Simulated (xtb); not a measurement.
xtb 6.7.1, GFN2-xTB: Ba(acac)(amdMe)(tmeda), 54 atoms. The geometry is a generated start, not checked to be a minimum at this level.

```json
{
  "method": "GFN2-xTB",
  "--acc": "1 (default)",
  "--etemp (K)": "300 (default)",
  "detailed input (--input)": "none: ANC optimiser, Lindh (1995) Hessian, microcycle=20, maxdispl=1.0, hlow=0.01 (default)",
  "basis_functions": "126",
  "valence_electrons": "126"
}
```

The structure is relaxed from this start with --opt LEVEL for the levels crude, sloppy, loose, lax, normal, tight, vtight, extreme, once each. Up to the end of the extreme run atoms move by at most 1.9 Å along an axis.

Q: What is the loosest level that ends within 5 meV of the extreme run, and how many cycles does it take?

A: normal: 68 cycles against 152, ending 3.5 meV above.

```json
[
 {"level": "crude", "cycles": "1", "energy above the extreme run (meV)": "52", "gradient norm (eV/Å)": "0.17"},
 {"level": "sloppy", "cycles": "1", "energy above the extreme run (meV)": "52", "gradient norm (eV/Å)": "0.17"},
 {"level": "loose", "cycles": "1", "energy above the extreme run (meV)": "52", "gradient norm (eV/Å)": "0.17"},
 {"level": "lax", "cycles": "13", "energy above the extreme run (meV)": "37", "gradient norm (eV/Å)": "0.10"},
 {"level": "normal", "cycles": "68", "energy above the extreme run (meV)": "3.5", "gradient norm (eV/Å)": "0.018"},
 {"level": "tight", "cycles": "85", "energy above the extreme run (meV)": "1.6", "gradient norm (eV/Å)": "0.011"},
 {"level": "vtight", "cycles": "152", "energy above the extreme run (meV)": "under 0.01", "gradient norm (eV/Å)": "0.0062"},
 {"level": "extreme", "cycles": "152", "energy above the extreme run (meV)": "—", "gradient norm (eV/Å)": "0.0062"}
]
```
